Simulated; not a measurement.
Worked example: self-consistent single point of the (100) slab of Cu3N (cut from a parent of space group no. 221; 12 atoms in the cell) in the unnamed code.

Level of theory: PBEsol, PAW files made with PBE (plane waves; the unnamed code).

```yaml
crystal:
  lattice:
    - [3.83951, 0.00000, 0.00000]
    - [0.00000, 3.83951, 0.00000]
    - [0.00000, 0.00000, 25.53680]
  atoms:
    - { symbol: Cu, position: [0.00000, 0.50000, 0.38796] }
    - { symbol: Cu, position: [0.00000, 0.00000, 0.31327] }
    - { symbol: Cu, position: [0.50000, 0.00000, 0.38796] }
    - { symbol: Cu, position: [0.00000, 0.50000, 0.53735] }
    - { symbol: Cu, position: [0.00000, 0.00000, 0.46265] }
    - { symbol: Cu, position: [0.50000, 0.00000, 0.53735] }
    - { symbol: Cu, position: [0.00000, 0.50000, 0.68673] }
    - { symbol: Cu, position: [0.00000, 0.00000, 0.61203] }
    - { symbol: Cu, position: [0.50000, 0.00000, 0.68673] }
    - { symbol: N, position: [0.00000, 0.00000, 0.38796] }
    - { symbol: N, position: [0.00000, 0.00000, 0.53735] }
    - { symbol: N, position: [0.00000, 0.00000, 0.68673] }
```

Reference input (self-consistent single point, DFT, LDA (PW92), plane waves, PAW files made with PBE): basis.ecutwfc = 30.9 Ry; kpoints.mp_grid.grid = 7 7 1; hamiltonian.xc = lda; hamiltonian.pseudopotentials = {kind: paw} (the program's default PAW files); scf.occupations.method = methfessel_paxton; scf.occupations.width = 0.01 Ry. This run's input differs from it in these lines:

Unnamed-code input:
```diff
@@ -25,3 +25,3 @@
 hamiltonian:
-  xc: lda
+  xc: pbesol
   pseudopotentials:
```

Output (repeated stretches shortened):

```
SCF iter   1: F=—  HF=-60443.090424 eV  |F-HF|=—  |Δ(HF+E_count)|=         —  Δρ=1.68e-1  dr2=8.43e1  ethr=3.10e-3  ⟨swp⟩=6.6  Hψ=4391  notcnv=0  defer=12
all-band conjugate gradients solve this SCF's bands
preconditioner: auto → LDOS
SCF iter   2: F=—  HF=-60530.527012 eV  |F-HF|=—  |Δ(HF+E_count)|=    8.74e1  S|Δr|=    0.00e0  Δρ=3.49e-1  dr2=7.42e2  ethr=3.10e-3  ⟨swp⟩=4.8  Hψ=3658  notcnv=0  defer=117  recentre
   [... lines left out ...]
SCF iter  16: F=—  HF=-60428.347939 eV  |F-HF|=—  |Δ(HF+E_count)|=   9.57e-7  S|Δr|=    0.00e0  Δρ=1.47e-5  dr2=9.75e-7  ethr=4.75e-10  ⟨swp⟩=2.0  Hψ=1717  notcnv=0  defer=127
SCF iter  17: F=—  HF=-60428.347939 eV  |F-HF|=—  |Δ(HF+E_count)|=   1.62e-7  S|Δr|=    0.00e0  Δρ=6.18e-6  dr2=2.03e-7  ethr=4.75e-10  ⟨swp⟩=2.0  Hψ=1331  notcnv=0  defer=127
SCF iter  18: F=-60428.347939 eV  HF=-60428.347939 eV  |F-HF|=7.68e-8  |Δ(HF+E_count)|=   5.30e-8  S|Δr|=    0.00e0  Δρ=2.88e-6  dr2=2.67e-8  ethr=5.38e-11  ⟨swp⟩=15.6  Hψ=5524  notcnv=0
SCF 1 converged in 18 iterations: F = -60428.347939 eV  dr2 = 2.67e-8
Stability not checked (fill_not_monotonic)
Free energy (F): -60428.347939 eV
Internal energy: -60428.340751 eV  (E = F + TS)
E sigma→0 (E₀):  -60428.346142 eV
Entropy (-TS):   -0.007188 eV (-0.599 meV/atom)
Fermi energy:    2.226270 eV
--- Forces (eV/Å), atoms counted from 1 ---
  atom   1  Cu     0.00000000     0.00000000    -0.08338137
  atom   2  Cu     0.00000000     0.00000000     0.55300420
  atom   3  Cu     0.00000000     0.00000000    -0.08338137
  atom   4  Cu     0.00000000     0.00000000    -0.01331150
   [... lines left out ...]
  atom  12  N     -0.00000000     0.00000000    -0.42447388
--- Stress (GPa, compression-positive) ---
       -4.258422       0.000000      -0.000000
        0.000000      -4.258422       0.000000
       -0.000000       0.000000      -2.021927
  P = ⅓ Tr σ = -3.5129 GPa (-35.129 kbar)
  The stress holds the Pulay correction. Without it, at fixed plane waves, as pw.x and ABINIT print it: P = -3.6055 GPa
```

The run converged in 18 iterations. Against the reference run the largest force goes from 0.973 to 0.553 eV/Å.

The starting cell comes from a database of computed structures (which also holds hypothetical and non-ambient phases and stackings), without a prior relaxation at this level. The slab is cut from that crystal, and its faces are unrelaxed. Its lattice was rescaled in the plane by a random factor within 2.5 % of one. Spin polarisation is off. The two faces of this cut differ, and no dipole correction was used.

Cost on one core of a shared machine: roughly 40 s.
